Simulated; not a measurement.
Take Mg₂Si (space group Fm-3m, No. 225; a = 6.325 Å) as the base. Axes: x, y, z lie along the cube axes.

Modification: uniaxial stress, 2 GPa tension along x, with the cell and atoms free to relax against it.

Levels (PAW, earlier PAW set): PBEsol (420 eV, without spin-orbit coupling); r2SCAN (500 eV, without spin-orbit coupling); HSE06 (420 eV, no spin-orbit coupling); PBEsol+SOC (420 eV, noncollinear with spin-orbit coupling); HSE06+SOC (420 eV, with spin-orbit coupling).

One geometry, relaxed with PBEsol, under each level:

The valence-band top lists the three highest levels at Γ (Kramers pairs under SOC), from the VBM.

```csv
level,band gap,lowest conduction level above the VBM at special points,valence-band top at Γ,electron mass,pressure
PBEsol,0.07 eV,X 0.07 eV; M 0.16 eV; S 0.76 eV; S₀ 0.76 eV,"0.00, 0.00, -0.10 eV","0.56 mₑ along k, 0.19 mₑ across (at X)",-6.7 kbar
r2SCAN,0.39 eV,X 0.39 eV; M 0.49 eV; S 1.12 eV; S₀ 1.12 eV,–,"0.55 mₑ along k, 0.20 mₑ across (at X)",-3.0 kbar
HSE06,0.50 eV,X 0.50 eV; M 0.60 eV; S 1.25 eV; Γ 2.46 eV,–,–,–
PBEsol+SOC,0.06 eV,X 0.06 eV; M 0.15 eV; S 0.75 eV; S₀ 0.75 eV,"0.00, -0.02, -0.11 eV","0.56 mₑ along k, 0.19 mₑ across (at X)",-6.7 kbar
HSE06+SOC,0.49 eV,X 0.49 eV; M 0.59 eV; S 1.24 eV; Γ 2.44 eV,"0.00, -0.02, -0.12 eV",–,–
```

Single points use the geometry relaxed with PBEsol. Their cutoffs differ, which shifts pressures a little. HSE06 was sampled on its mesh, a few special points and the semilocal edge points, so its gap is an upper bound. Differences between runs with and without spin-orbit coupling are approximate. Load acts through the strain it causes; cell and atoms are relaxed under it. Masses are band curvatures over ±0.01 Å⁻¹ around the edge. Along k means along the line from Γ to the band edge. Beyond what the load breaks, stability against distortions was not tested. A zero or small gap of Mg2Si can be the functional's error rather than a property of the material. k-point labels follow each cell's own Brillouin zone.
